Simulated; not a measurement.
# Electron-phonon data for RuSi (Pm-3m)

Input:

```yaml
crystal:
  lattice:
    - [2.82576, 0.00000, 0.00000]
    - [0.00000, 2.82576, 0.00000]
    - [0.00000, 0.00000, 2.82576]
  atoms:
    - { symbol: Si, position: [0.50000, 0.50000, 0.50000] }
    - { symbol: Ru, position: [0.00000, 0.00000, 0.00000] }
```

The numbers are results of PBEsol, DFPT electron-phonon coupling, linearised Boltzmann equation (plane waves, PAW, scalar-relativistic), not measurements. Condition of this run: hydrostatic pressure 30 GPa (the target of the relaxation). How the cell was made: relaxed with this functional, without spin-orbit coupling, then loaded as said.

| Item | Result |
|---|---|
| resistivity at 300 K | 2.8 μΩ·cm |
| electron mean free path at 300 K (weighted by the current that each state carries) | 68 nm |
| electron-phonon coupling λ | 0.103 |
| transport coupling λ_tr | 0.103 |
| logarithmic mean phonon energy | 24 meV |
| density of states at the Fermi level | 0.105 states/(eV·spin·cell) |
| Drude plasma energy | 5.9 eV |
| Hall coefficient at 300 K | 42 ×10⁻¹¹ m³/C |
| Tc for μ* = 0.10 (anisotropic Eliashberg) | below 1 K |
| Tc for μ* = 0.13 (anisotropic Eliashberg) | below 1 K |

A metal at this level (no band gap). Only scattering by harmonic phonons is included (no impurities, grain boundaries, electron-electron scattering or thermal expansion). Spin-orbit coupling is left out. The self-energy correction of the phonons between q points moved λ by about 2 %. Halving the electron mesh (28x28x28) moves the resistivity by up to 6 % at 300 K, the mean free path by up to 4 %, the coupling by up to 2 %. Smearing 0.20 eV; phonons on a 5x5x5 q mesh, which this run doesn't test and which matters most at low temperature. Tc comes from the anisotropic Migdal-Eliashberg equations with μ*, a chosen number, referred to 32 meV.

Computed structure with no diffraction record at hand here (it may be known, metastable or hypothetical): RuSi (Pm-3m).
